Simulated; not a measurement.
This concerns the energy of configuration A over configuration B. The value is E(A) − E(B).

Cell A: a sheet of composition Al16IrO24 laid out as a (0001) plane of Al2O3 (corundum, R-3c), 41 atoms, hexagonal cell of 9.62 Å (80.1 Å²), symmetry Cm within 0.02 Å, 4.5 Å thick under 17 Å of vacuum, in-plane vectors held at the crystal's; planes from bottom to top: Al4O12 | Al8 | Al4O12 | Ir, its two faces unlike (dipole correction applied); added, foreign or displaced atoms, above the top plane and within the planes: three times Al bound to 3 O at 1.71 Å; Al bound to 6 O at 1.85–2.03 Å; Al bound to 6 O at 1.89–1.91 Å; Ir bound to 1 O at 1.94 Å and 1 Al at 2.36 Å; a model cell; spin state with PBE: net moment 1.0 μB a cell, k-point mesh 3×3×1.
```xyz
41
Lattice="9.6160 0.0000 0.0000 -4.8080 8.3277 0.0000 0.0000 0.0000 21.4706" Properties=species:S:1:pos:R:3 pbc="T T T"
Al     2.4139     1.3992     8.5368
Al     0.0079     2.7947     9.9329
Al     2.4042     1.3934    11.3417
Al     0.0262     0.0467     9.8876
O      3.2274    -0.0717     8.8594
O     -1.5503     2.8423     8.8593
O      0.7243     1.4103     8.8246
O      1.5658     2.8526    11.0215
O     -0.8433     4.0897    11.0292
O     -0.7170     1.3807    11.0004
Al    -0.0201     5.5460     8.5375
Al    -2.4231     6.9307     9.9602
Al    -0.0091     5.5516    11.3425
Al    -2.4060     4.1503     9.9392
O      0.8472     4.1050     8.8560
O      5.6231     7.0145     8.9048
O     -1.6976     5.5511     8.8600
O     -0.8529     7.0082    11.0242
O     -3.2555     8.2735    11.0113
O     -3.1591     5.5259    10.9817
Al     7.2078     1.3911     8.5666
Al     4.8166     2.7685     9.9387
Al     7.2206     1.3664    11.3664
Al     4.7835     0.0000     9.9314
O      3.2461     8.2532     8.8753
O      3.2491     2.8548     8.8564
O      5.5218     1.3729     8.8584
O      6.3795     2.8233    11.0438
O      4.0020     4.1127    10.9743
O      4.0872     1.3865    11.0280
Al     4.8291     5.5080     8.7406
Al     2.3460     6.9370     9.8846
Al     4.8720     5.4366    11.6853
Al     2.4164     4.1729     9.9525
O      5.6818     4.0348     8.8342
O      0.8141     7.0160     8.8228
O      3.1266     5.5751     8.8965
O      3.9740     6.9872    11.0943
O      1.5628     8.2475    10.9988
O      1.6694     5.5653    11.0057
Ir     3.9000     7.1140    13.0314
```

Cell B: a sheet of composition Al16IrO24 laid out as a (0001) plane of Al2O3 (corundum, R-3c), 41 atoms, hexagonal cell of 9.62 Å (80.1 Å²), symmetry P3 within 0.02 Å, 4.0 Å thick under 16 Å of vacuum, in-plane vectors held at the crystal's; planes from bottom to top: Al4O12 | Al8 | Al4O12 | Ir, its two faces unlike (dipole correction applied); added, foreign or displaced atoms, above the top plane and within the planes: three times Al bound to 3 O at 1.70–1.72 Å; Al bound to 3 O at 1.72 Å; Al bound to 6 O at 1.83–1.99 Å; Ir bound to 3 O at 2.25 Å; a model cell; spin state with PBE: net moment 3.0 μB a cell, k-point mesh 3×3×1.
```yaml
crystal:
  lattice:
    - [9.61603, 0.00000, 0.00000]
    - [-4.80801, 8.32773, 0.00000]
    - [0.00000, 0.00000, 20.49339]
  atoms:
    - { symbol: Al, position: [0.32954, 0.15511, 0.42162] }
    - { symbol: Al, position: [0.16397, 0.33605, 0.48063] }
    - { symbol: Al, position: [0.34388, 0.18148, 0.56324] }
    - { symbol: Al, position: [0.00499, 0.00363, 0.48843] }
    - { symbol: O, position: [0.33171, 0.98215, 0.43731] }
    - { symbol: O, position: [0.00488, 0.34342, 0.43183] }
    - { symbol: O, position: [0.15963, 0.16744, 0.43352] }
    - { symbol: O, position: [0.34231, 0.34907, 0.52841] }
    - { symbol: O, position: [0.16181, 0.49254, 0.53541] }
    - { symbol: O, position: [0.01130, 0.17099, 0.53837] }
    - { symbol: Al, position: [0.32557, 0.67046, 0.42162] }
    - { symbol: Al, position: [0.16667, 0.83333, 0.49418] }
    - { symbol: Al, position: [0.33761, 0.65612, 0.56324] }
    - { symbol: Al, position: [0.99637, 0.50136, 0.48843] }
    - { symbol: O, position: [0.32735, 0.49240, 0.42282] }
    - { symbol: O, position: [0.01785, 0.84956, 0.43731] }
    - { symbol: O, position: [0.15044, 0.66829, 0.43731] }
    - { symbol: O, position: [0.33511, 0.83142, 0.54347] }
    - { symbol: O, position: [0.16858, 0.00369, 0.54347] }
    - { symbol: O, position: [0.99631, 0.66489, 0.54347] }
    - { symbol: Al, position: [0.83333, 0.16667, 0.41562] }
    - { symbol: Al, position: [0.66395, 0.32792, 0.48063] }
    - { symbol: Al, position: [0.83333, 0.16667, 0.55279] }
    - { symbol: Al, position: [0.49864, 0.99501, 0.48843] }
    - { symbol: O, position: [0.83854, 0.99512, 0.43183] }
    - { symbol: O, position: [0.50760, 0.33496, 0.42282] }
    - { symbol: O, position: [0.65658, 0.16146, 0.43183] }
    - { symbol: O, position: [0.82901, 0.34031, 0.53837] }
    - { symbol: O, position: [0.65093, 0.49324, 0.52841] }
    - { symbol: O, position: [0.50746, 0.16927, 0.53541] }
    - { symbol: Al, position: [0.84489, 0.67443, 0.42162] }
    - { symbol: Al, position: [0.67208, 0.83603, 0.48063] }
    - { symbol: Al, position: [0.81852, 0.66239, 0.56324] }
    - { symbol: Al, position: [0.50000, 0.50000, 0.46391] }
    - { symbol: O, position: [0.83256, 0.49219, 0.43352] }
    - { symbol: O, position: [0.50781, 0.84037, 0.43352] }
    - { symbol: O, position: [0.66504, 0.67265, 0.42282] }
    - { symbol: O, position: [0.83073, 0.83819, 0.53541] }
    - { symbol: O, position: [0.65969, 0.98870, 0.53837] }
    - { symbol: O, position: [0.50676, 0.65769, 0.52841] }
    - { symbol: Ir, position: [0.50000, 0.50000, 0.61059] }
```

All numbers come from an electronic-structure code, plane waves with PAW, its PAW set soft_1, cutoff 420 eV, 500 eV for r2SCAN. The structures are at rest with PBE, within the held lattices; other levels are single points on them. HSE06 runs on coarser k-point meshes, mended by the PBE difference between the two meshes. Neutral cells; Fermi-Dirac smearing of at most 0.05 eV in the solids, energies taken to zero width. The lattices are those relaxed with PBE or held as stated, so at other levels the solids can be strained, which adds to the spread. Larger cells are relaxed from a start prepared with the learned potential CHGNet, on a coarser mesh till forces fall under 0.03 eV/Å, which some starts already meet. A dispersion term (D3(BJ), or D4 for r2SCAN) was computed beside these levels and is taken off wherever the name lacks it. Space groups of crystals are read within 0.01 Å. Static lattices, no vibrational contributions. Cells are local rest points, mostly with their start's symmetry. Spin-orbit coupling is left out. The d electrons get no Hubbard U. Spin states are those reached from the starting moments, not proven ground states. Values are for these cell sizes. Cell A has symmetry Cm within 0.02 Å and got no random move, so less symmetric positions, which may lie lower, weren't tried. Cell B has symmetry P3 within 0.02 Å and got no random move, so less symmetric positions, which may lie lower, weren't tried.

**Question.** Give the value at the level r2SCAN.

**Answer.** 0.34 eV for A less B, so B lies lower.

**Question.** How does the value move with the functional?

**Answer.** 
```json
[
 {"Level": "PBE", "value (eV)": "0.19", "less r2SCAN": "-0.15"},
 {"Level": "HSE06", "value (eV)": "-0.03", "less r2SCAN": "-0.37"}
]
```

The levels shown span 0.37 eV, from HSE06 (-0.03) to r2SCAN (0.34).
